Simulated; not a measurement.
We consider CdI2 (P3m1, No. 156, 9 atoms in the cell; start mp-570437; a measured phase of this formula has another space group), described by HSE06 (plane waves, PAW).

Numerical settings: plane-wave cutoff 500 eV, 6×6×1 k mesh (along the axes of the cell as run), gaussian smearing 0.02 eV, scalar-relativistic PAW data made under PBE.

Cell (relaxed with r²SCAN):

```cif
data_Cd3I6
_chemical_formula_sum 'Cd3 I6'
_space_group_name_H-M_alt 'P 1'
_space_group_IT_number 1
_cell_length_a 4.28859
_cell_length_b 4.28859
_cell_length_c 21.58681
_cell_angle_alpha 90.000
_cell_angle_beta 90.000
_cell_angle_gamma 120.000
loop_
_space_group_symop_operation_xyz
  'x, y, z'
loop_
_atom_site_label
_atom_site_type_symbol
_atom_site_fract_x
_atom_site_fract_y
_atom_site_fract_z
_atom_site_occupancy
Cd1 Cd 0.00000 0.00000 0.08322 1
Cd2 Cd 0.33333 0.66667 0.41665 1
Cd3 Cd 0.33333 0.66667 0.75015 1
I1 I 0.00000 0.00000 0.67070 1
I2 I 0.66667 0.33333 0.82957 1
I3 I 0.66667 0.33333 0.16266 1
I4 I 0.00000 0.00000 0.33719 1
I5 I 0.33333 0.66667 0.00377 1
I6 I 0.66667 0.33333 0.49610 1
```

**Question.** Give the computed band gap.

**Answer.** 
band gap: 3.35 eV (on the SCF k mesh)

Note: cell and atoms aren't relaxed at this level (largest force component 0.08 eV/Å); the cell has widely spaced layers and the level no dispersion term, so their spacing and the moduli can rest on weak binding.

Spin–orbit coupling is not included; with these elements it can move the gap by several tenths of an eV or more.

Static lattice: no zero-point or thermal effects.

A start named mp-… is a Materials Project structure, which need not be a measured phase.

The program is a quantum-chemistry and plane-wave code.
